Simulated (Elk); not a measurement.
## A self-consistent single point of a sheet of Te2Pt (3 atoms in the cell) with Elk

Level of theory: PBE, all-electron FP-LAPW, Elk's shipped species files, APW+lo basis with extra local orbitals (Elk).

Input as run:

```
tasks
  0

xctype
  20

rgkmax
  7.5

gmaxvr
  16.0

nxlo
  2

lorbcnd
  .true.

rmtscf
  0.93

lmaxi
  3

stype
  3

swidth
  0.00367493

avec
    7.5845394519    0.0000002825    0.0000000000
   -3.7922699706    6.5684037001    0.0000000000
    0.0000000000    0.0000000000   32.6228579846

sppath
  'species/'

atoms
  2   : nspecies
  'Pt.in'   : spfname
  1   : natoms; atposl, bfcmt below
  0.0000000000  0.0000000000  0.5000000000    0.0 0.0 0.0
  'Te.in'   : spfname
  2   : natoms; atposl, bfcmt below
  0.3333333333  0.6666666667  0.5945150000    0.0 0.0 0.0
  0.6666666667  0.3333333333  0.4054850000    0.0 0.0 0.0

ngridk
  8 8 1
```

Output (repeated stretches shortened):

```
│ Elk code version 10.2.4 │

All units are atomic (Hartree, Bohr, etc.)

│ Ground-state run starting from atomic densities │

Lattice vectors :
   7.584539452      0.2825000000E-06   0.000000000
  -3.792269971       6.568403700       0.000000000
   0.000000000       0.000000000       32.62285798

Unit cell volume      :    1625.215915
Brillouin zone volume :   0.1526260056

Muffin-tin inner radius fraction :   0.1000000000E-01

Nuclei treated as point charges

Species :    1 (Pt)
 parameters loaded from : Pt.in
 name : platinum
 nuclear charge    :   -78.00000000
 electronic charge :    78.00000000
 atomic mass :    355605.4398
 muffin-tin radius :    2.604000000
 number of radial points in muffin-tin :    697
 atomic positions (lattice), magnetic fields (Cartesian) :
   1 :   0.00000000  0.00000000  0.00000000    0.00000000  0.00000000  0.00000000

Species :    2 (Te)
 parameters loaded from : Te.in
 name : tellurium
 nuclear charge    :   -52.00000000
 electronic charge :    52.00000000
 atomic mass :    232600.5707
 muffin-tin radius :    2.418000000
 number of radial points in muffin-tin :    597
 atomic positions (lattice), magnetic fields (Cartesian) :
   1 :   0.33333333 -0.33333333  0.09451500    0.00000000  0.00000000  0.00000000
   2 :  -0.33333333  0.33333333 -0.09451500    0.00000000  0.00000000  0.00000000

Total number of atoms per unit cell :    3

Spin treatment :
 spin-unpolarised

Number of Bravais lattice symmetries :   24
Number of crystal symmetries         :   12
Crystal has inversion symmetry
Real symmetric eigensolver will be used

k-point grid :      8     8     1
k-point offset :    0.000000000       0.000000000       0.000000000
k-point set is reduced with full crystal symmetry group
Total number of k-points :       10

Muffin-tin radius times maximum |G+k| :    7.500000000
 using average radius
Maximum |G+k| for APW functions       :    3.024193548
Maximum (1/2)|G+k|²                   :    4.572873309
Maximum |G| for potential and density :    16.00000000
 potential will be trimmed for |G| > 2 gkmax
Constant for pseudocharge density :   10
Radial integration step length :    4

G-vector grid sizes :     40    40   168
Number of G-vectors :   112613

Maximum angular momentum used for
 APW functions                      :    8
 outer part of muffin-tin           :    6
 inner part of muffin-tin           :    3

Total nuclear charge    :   -182.0000000
Total core charge       :    120.0000000
Total valence charge    :    62.00000000
Total excess charge     :    0.000000000
Total electronic charge :    182.0000000

Effective Wigner radius, rₛ :    1.287015241

Number of empty states         :   12
Total number of valence states :   43
Total number of core states    :  120

Conduction state local-orbitals added automatically
Total number of local-orbitals :  260

Exchange-correlation functional :     20     0     0
 Perdew-Burke-Ernzerhof, Phys. Rev. Lett. 77, 3865 (1996)
 gradient requirement :    1
 generalised gradient approximation (GGA)

Smearing type :    3
 Fermi-Dirac
Smearing width :   0.3674930000E-02
Effective electronic temperature (K) :    1160.451112

Mixing type :    3
 Broyden mixing, J. Phys. A: Math. Gen. 17, L317 (1984)

Kohn-Sham potential initialised from atomic data

│ Self-consistent loop started │
│ Loop number : 1 │
 total energy                :     -32020.7718393
│ Loop number : 2 │
 total energy                :     -32022.2472454
RMS change in Kohn-Sham potential (target) :   0.1965652566     (  0.1000000000E-05)
Absolute change in total energy (target)   :    1.475406083     (  0.1000000000E-03)
│ Loop number : 3 │
 total energy                :     -32022.7935933
RMS change in Kohn-Sham potential (target) :   0.1859862924     (  0.1000000000E-05)
Absolute change in total energy (target)   :   0.9151994320     (  0.1000000000E-03)
│ Loop number : 4 │
 total energy                :     -32034.3336097
RMS change in Kohn-Sham potential (target) :   0.1062493827     (  0.1000000000E-05)
Absolute change in total energy (target)   :    11.76881622     (  0.1000000000E-03)
│ Loop number : 5 │
 total energy                :     -32036.5278855
RMS change in Kohn-Sham potential (target) :   0.5922875098E-01 (  0.1000000000E-05)
Absolute change in total energy (target)   :    5.136479835     (  0.1000000000E-03)
│ Loop number : 6 │
 total energy                :     -32038.9577175
RMS change in Kohn-Sham potential (target) :   0.2201675766E-01 (  0.1000000000E-05)
Absolute change in total energy (target)   :    3.713952012     (  0.1000000000E-03)
│ Loop number : 7 │
 total energy                :     -32040.7683807
RMS change in Kohn-Sham potential (target) :   0.3358747895E-02 (  0.1000000000E-05)
Absolute change in total energy (target)   :    2.739151208     (  0.1000000000E-03)
│ Loop number : 8 │
 total energy                :     -32040.7409894
RMS change in Kohn-Sham potential (target) :   0.2322029929E-02 (  0.1000000000E-05)
Absolute change in total energy (target)   :   0.6573964214     (  0.1000000000E-03)
│ Loop number : 9 │
 total energy                :     -32040.9836463
RMS change in Kohn-Sham potential (target) :   0.6636933547E-03 (  0.1000000000E-05)
Absolute change in total energy (target)   :   0.4070060560     (  0.1000000000E-03)
│ Loop number : 10 │
 total energy                :     -32040.8205549
RMS change in Kohn-Sham potential (target) :   0.3866330931E-03 (  0.1000000000E-05)
Absolute change in total energy (target)   :   0.6133993495E-01 (  0.1000000000E-03)
│ Loop number : 11 │
 total energy                :     -32040.8684381
RMS change in Kohn-Sham potential (target) :   0.9674176153E-04 (  0.1000000000E-05)
Absolute change in total energy (target)   :   0.3254830241E-01 (  0.1000000000E-03)
│ Loop number : 12 │
 total energy                :     -32040.8539936
RMS change in Kohn-Sham potential (target) :   0.6620196680E-04 (  0.1000000000E-05)
Absolute change in total energy (target)   :   0.6307520362E-02 (  0.1000000000E-03)
│ Loop number : 13 │
 total energy                :     -32040.8656294
RMS change in Kohn-Sham potential (target) :   0.9952651422E-05 (  0.1000000000E-05)
Absolute change in total energy (target)   :   0.1005893225E-01 (  0.1000000000E-03)
│ Loop number : 14 │
 total energy                :     -32040.8666436
RMS change in Kohn-Sham potential (target) :   0.4857289406E-05 (  0.1000000000E-05)
Absolute change in total energy (target)   :   0.3528980680E-02 (  0.1000000000E-03)
│ Loop number : 15 │
 total energy                :     -32040.8662747
RMS change in Kohn-Sham potential (target) :   0.1320889802E-05 (  0.1000000000E-05)
Absolute change in total energy (target)   :   0.5133626146E-03 (  0.1000000000E-03)
│ Loop number : 16 │
 total energy                :     -32040.8660278
RMS change in Kohn-Sham potential (target) :   0.5548761465E-06 (  0.1000000000E-05)
Absolute change in total energy (target)   :   0.1185910332E-03 (  0.1000000000E-03)
│ Loop number : 17 │
 total energy                :     -32040.8660964
RMS change in Kohn-Sham potential (target) :   0.2393605673E-06 (  0.1000000000E-05)
Absolute change in total energy (target)   :   0.3893613393E-04 (  0.1000000000E-03)
Convergence targets achieved

│ Loop number : 18 │

Energies :
 Fermi                       :    -0.244930232761E-01
 sum of eigenvalues          :     -19645.7255954
 electron kinetic            :      35484.3464705
 core electron kinetic       :      34325.6972249
 Coulomb                     :     -66815.3744808
 Coulomb potential           :     -54202.6715930
 nuclear-nuclear             :      3593.83190301
 electron-nuclear            :     -86615.7411747
 Hartree                     :      16206.5347908
 Madelung                    :     -39714.0386843
 xc potential                :     -927.400472835
 exchange                    :     -699.517458375
 correlation                 :     -10.3192832481
 electron entropic           :    -0.133639824032E-02
 total energy                :     -32040.8660884

Density of states at Fermi energy :    28.99243156
 (states/Hartree/unit cell)

Estimated indirect band gap :   0.4544978373E-02
 from k-point      1 to k-point      9
Estimated direct band gap   :   0.3188273776E-01
 at k-point      3

Charges :
 core                        :    120.0000000
 valence                     :    62.00000000
 interstitial                :    6.747068662
 muffin-tins (core leakage)
  species :    1 (Pt)
   atom    1                 :    76.67223351     (  0.4345117150E-03)
  species :    2 (Te)
   atom    1                 :    49.29034892     (  0.1096643258E-02)
   atom    2                 :    49.29034892     (  0.1096643258E-02)
 total in muffin-tins        :    175.2529313
 total calculated charge     :    181.9887066
 total charge                :    182.0000000
 error                       :   0.1129344527E-01

│ Self-consistent loop stopped │
```

The run converged in 18 iterations. The count includes the last loop, which Elk runs after its targets are met.

The starting cell was generated: these elements placed on a structure prototype, without a prior relaxation; it need not be a known phase or ordering of this composition. Spin-orbit coupling is off. Spin polarisation is off. Values depend on the basis (sphere radii, cutoffs, local orbitals), which need not be converged. The log's line on a gap gives a spacing of levels on this mesh, which the program prints for metals too.

Cost on one core of a shared machine: roughly 2 min.
